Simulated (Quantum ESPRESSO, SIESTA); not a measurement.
A SIESTA input for a self-consistent single point of TiTe2 (P1, 3 atoms in the cell) (DFT, LDA PW92, numerical atomic orbitals TZP, PseudoDojo LDA standard norm-conserving potentials (rewritten from UPF to PSML)):

```
# files in the folder: Ti.psml Te.psml (PseudoDojo LDA standard)
SystemName  TiTe2
SystemLabel TiTe2

NumberOfAtoms                3
NumberOfSpecies              2
%block ChemicalSpeciesLabel
  1 22 Ti
  2 52 Te
%endblock ChemicalSpeciesLabel
LatticeConstant              1.0 Ang
%block LatticeVectors
     3.824210000    0.000000000    0.000000000
    -1.912105000    3.311863000    0.000000000
     0.000000000    0.000000000    6.718250000
%endblock LatticeVectors
AtomicCoordinatesFormat      Fractional
%block AtomicCoordinatesAndAtomicSpecies
    -0.004093000    0.000860000   -0.000171000  1
     0.668783000    0.330795000    0.749983000  2
     0.335310000    0.668345000    0.250188000  2
%endblock AtomicCoordinatesAndAtomicSpecies

XC.functional                LDA
XC.authors                   PW92
PAO.BasisSize                TZP
PAO.EnergyShift              0.005 Ry
MeshCutoff                   350 Ry
%block kgrid.MonkhorstPack
    6   0   0  0.0
    0   6   0  0.0
    0   0   3  0.0
%endblock kgrid.MonkhorstPack
OccupationFunction           MP
OccupationMPOrder            0
ElectronicTemperature        1578.21 K

MaxSCFIterations             150
SCF.Mixer.Method             Broyden
SCF.Mixer.Weight             0.25
SCF.Mixer.History            8
SCF.DM.Tolerance             1.0E-04
Diag.ParallelOverK           true
WriteForces                  true
```

### Question
Translate this input to Quantum ESPRESSO.

### Answer
One input that does it (others would too):

```fortran
&CONTROL
  calculation = 'scf'
  prefix = 'scf'
  outdir = './tmp'
  pseudo_dir = './'
  tprnfor = .true.
  tstress = .true.
/
&SYSTEM
  ibrav = 0
  nat = 3
  ntyp = 2
  ecutwfc = 50
  ecutrho = 400
  occupations = 'smearing'
  smearing = 'gaussian'
  degauss = 0.0099958
/
&ELECTRONS
  conv_thr = 1.0d-10
/
ATOMIC_SPECIES
Ti    47.8670  ti_lda_v1.4.uspp.F.UPF
Te   127.6000  te_lda_v1.uspp.F.UPF
CELL_PARAMETERS {bohr}
   7.22670954     0.00000000     0.00000000
  -3.61335477     6.25851403     0.00000000
   0.00000000     0.00000000    12.69565254
ATOMIC_POSITIONS {crystal}
Ti   -0.00409300    0.00086000   -0.00017100
Te    0.66878300    0.33079500    0.74998300
Te    0.33531000    0.66834500    0.25018800
K_POINTS {automatic}
6 6 3  0 0 0
```

Basis, cutoffs, solver keys and any potentials are the target program's own. This input uses DFT, LDA (PZ), plane waves, GBRV 1.5 ultrasoft (LDA) pseudopotentials. LDA parametrisations can differ slightly between programs.

The starting cell comes from a database of computed structures (which also holds hypothetical and non-ambient phases and stackings), without a prior relaxation at this level. Its atoms were displaced at random from the sites of space group no. 164.
